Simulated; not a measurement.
Consider the following.

```
GeSe
1.0
    3.97348     0.00000     0.00000
    0.00000     4.27926     0.00000
    0.00000     0.00000    18.83059
Ge Se
2 2
Direct
  0.75000   0.89407   0.56429
  0.25000   0.39407   0.43571
  0.25000   0.48053   0.56912
  0.75000   0.98053   0.43088
```

Computed with HSE06, rigid bands (plane waves, PAW, scalar-relativistic). Geometry: cell and atoms relaxed with PBE.

Problem. What conductivity effective mass do dilute electrons have at 300 K?

Solution. 0.22 (x), 0.151 (y) mₑ.

Problem. And the band gap?

Solution. 1.57 eV at this level.

Rigid bands, one relaxation time for all states, no polarons. Spin-orbit coupling is left out. Geometry: cell and atoms relaxed with PBE.
